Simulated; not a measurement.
Take BeSe in the zinc blende structure (space group F-43m, No. 216; a = 5.178 Å) as the base. Axes: x, y, z lie along the cube axes.

Method: PBE, PAW, cutoff 420 eV, no spin-orbit coupling.

Strains are applied to the cell and any free atomic positions relax; under biaxial strain the out-of-plane vector relaxes too.

One change was made to it. Results:

| quantity | base | after |
|---|---|---|
| pressure (mean of the normal stresses, compression positive) | 0.01 GPa | -0.50 GPa |
| valence-band top at Γ (three highest levels, from the VBM) | 0.00, 0.00, 0.00 eV | 0.00, -0.04, -0.04 eV |

Q: Which change produced these results?
A. biaxial strain −1.67 %, plane normal [111], relaxed out of plane
B. biaxial strain +0.42 %, plane normal [111], relaxed out of plane
C. biaxial strain +0.83 %, plane normal [111], relaxed out of plane
D. biaxial strain −0.42 %, plane normal [111], relaxed out of plane

A: B, biaxial strain +0.42 %, plane normal [111], relaxed out of plane. For comparison, the valence-band top at Γ in the other runs: biaxial strain −1.67 %, plane normal [111], relaxed out of plane gives 0.00, 0.00, -0.19 eV; biaxial strain −0.42 %, plane normal [111], relaxed out of plane gives 0.00, 0.00, -0.04 eV; biaxial strain +0.83 %, plane normal [111], relaxed out of plane gives 0.00, -0.08, -0.08 eV.

The levels and masses belong to the bands next to the band gap. Whether these cells are dynamically stable was not tested.
